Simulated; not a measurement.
Start of a relaxation of fcc Al (1 1 1) on wurtzite GaN (0 0 1), 1 C added to 3 surface sites at each interface (film strained to the substrate, faces as cut), prepared with a machine-learned potential:

```xyz
54
Lattice="5.5746 0.0000 0.0134 -2.7873 4.8277 -0.0195 0.9986 -1.9528 27.3568" Properties=species:S:1:pos:R:3 pbc="T T T"
Ga    -0.9286     1.7658     0.5392
Ga     1.8627     0.2889     0.6351
Ga     1.8694     2.7549     0.4632
Ga     0.9273     1.6551     3.2338
Ga     3.7370     0.0236     3.2090
Ga    -1.8667     3.2545     3.2014
N     -0.9245     1.6501     2.5490
N      1.8629     0.0493     2.5947
N      1.8655     3.2373     2.5898
N      0.9239     1.6437     5.1902
N      3.7150     0.0350     5.1818
N     -1.8577     3.2542     5.1694
Ga    -0.9373     1.6421     5.8245
Ga     1.8583     0.0355     5.8378
Ga     1.8545     3.2580     5.8227
Ga     0.9180     1.6560     8.4397
Ga     3.7089     0.0394     8.4461
Ga    -1.8719     3.2579     8.4089
N     -0.9375     1.6458     7.7838
N      1.8510     0.0424     7.7986
N      1.8459     3.2586     7.7814
N      0.9099     1.6715    10.4132
N      3.7059     0.0460    10.4154
N     -1.8892     3.2618    10.3719
Ga    -0.9612     1.6714    11.0288
Ga     1.8316     0.0365    11.0105
Ga     1.8504     3.2787    11.0684
Ga     0.8966     1.6565    13.4910
Ga     3.6360     0.0901    13.5857
Ga    -1.8772     3.3012    13.7830
N     -0.9764     1.6867    13.0001
N      1.8039     0.0284    12.9544
N      1.8375     3.3034    13.0756
N      0.9820     1.3939    15.4859
N      3.2906     0.5111    15.5567
N     -1.6470     3.2308    15.7137
Al     4.7925     1.7043    16.1841
Al     1.4304     1.8116    18.2501
Al     6.0843    -1.0784    17.4298
Al     3.1483    -0.4691    18.2876
Al     1.5113     0.3920    20.5303
Al     4.3040     0.4823    20.5495
Al     0.0931     2.7935    20.4913
Al     2.9025     2.8968    20.2702
Al     4.2482    -1.2091    22.8006
Al     1.4635    -1.2334    22.8422
Al     2.8522     1.2531    22.8681
Al     0.0828     1.2149    22.9818
Al     4.1969     1.9533    25.5522
Al     1.4947     1.9481    25.5678
Al     5.6245    -0.5692    25.1682
Al     2.8479    -0.4153    25.1244
C      2.1003     0.8758    15.8989
C      0.0468     1.5274    26.8950
```

The numbers are results of PBE (plane waves to 420 eV, PAW), not measurements. Spin–orbit coupling is left out; the runs are not spin-polarised. Its k-point mesh 6×6×1, Fermi–Dirac width 0.05 eV.

Held fixed: cell quantities a, b, gamma; free forces relaxed under 0.04 eV/Å.

### Question
What does it relax into, and how much energy is released?

### Answer
The energy falls by 2.214 eV, and the end has space group P1.

```xyz
54
Lattice="5.5743 0.0001 0.0517 -2.7872 4.8277 -0.0351 1.1878 -1.9344 26.8283" Properties=species:S:1:pos:R:3 pbc="T T T"
Ga    -1.0340     1.6987     0.4386
Ga     2.0303     0.4711     0.4878
Ga     2.1062     3.3895     0.4425
Ga     1.0477     1.8681     3.0799
Ga     3.8391     0.2493     3.1220
Ga    -1.7272     3.4742     3.0582
N     -0.8068     1.8577     2.4290
N      1.9812     0.2532     2.4845
N      2.0010     3.4741     2.4489
N      1.0295     1.8684     5.0636
N      3.8198     0.2553     5.1018
N     -1.7532     3.4739     5.0472
Ga    -0.8292     1.8657     5.6938
Ga     1.9540     0.2620     5.7215
Ga     1.9535     3.4738     5.7111
Ga     1.0029     1.8801     8.3480
Ga     3.7954     0.2589     8.3608
Ga    -1.7933     3.4772     8.2815
N     -0.8452     1.8674     7.6762
N      1.9366     0.2673     7.7104
N      1.9311     3.4776     7.6884
N      0.9856     1.8900    10.3456
N      3.7819     0.2610    10.3451
N     -1.8206     3.4760    10.2495
Ga    -0.9037     1.8953    10.9340
Ga     1.9027     0.2339    10.9209
Ga     1.9312     3.5038    11.0036
Ga     0.9522     1.8471    13.3944
Ga     3.6780     0.3103    13.5576
Ga    -1.7791     3.5126    13.7619
N     -0.9347     1.9130    12.9103
N      1.8738     0.2102    12.8628
N      1.9211     3.5211    13.0508
N      0.8946     1.4555    15.2649
N      3.2434     0.7480    15.4816
N     -1.3762     3.3777    15.8280
Al     4.7647     1.6318    16.2772
Al     1.4088     1.7045    17.8040
Al     5.7492    -0.9334    17.3247
Al     2.9349    -0.6809    16.8650
Al     1.9108    -0.2949    19.5725
Al     4.6405    -0.2348    19.9611
Al     0.3650     2.1554    20.1468
Al     3.2445     2.2081    19.6998
Al     4.5039    -1.8473    22.3403
Al     1.6353    -1.8298    22.2978
Al     3.0413     0.5876    22.1022
Al     0.3176     0.5683    22.4572
Al     4.3758     1.4092    24.6457
Al     1.4922     1.3471    25.3099
Al     5.7235    -1.1305    24.7469
Al     2.9733    -0.8962    24.4961
C      2.0110     1.2242    15.9307
C     -0.2905     1.6445    26.4161
```
